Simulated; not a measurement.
The reference is TiC in the rock salt structure (space group Fm-3m, No. 225; a = 4.333 Å; relaxed with 0.1 eV smearing). Axes: x, y, z lie along the cube axes.

Computed with PBE (plane waves to 420 eV, PAW, no SOC).

One thing is altered: tensor shear ε_xy = +1.71 % (engineering shear γ = 0.0342); the atoms relax in the strained cell.

### Question
Predict the stress tensor and what it implies for the stiffness.

### Answer
Stress of the strained cell less that of the base (GPa, compression positive):
```
    0.1    -5.8     0.0
   -5.8     0.1     0.0
    0.0     0.0     0.0
```

Then −Δσ/γ with γ = 2ε = 0.0342 gives secant stiffness values (nonlinear terms included at this strain): C66 ≈ 169 GPa.

As a check, the harmonic strain energy −½ V₀ Δσ:ε is 6.3 meV/atom; the computed energy rise is 6.3 meV/atom.

Whether these cells are dynamically stable was not tested. The final runs are not spin-polarised.

The program is a code for electronic structure.
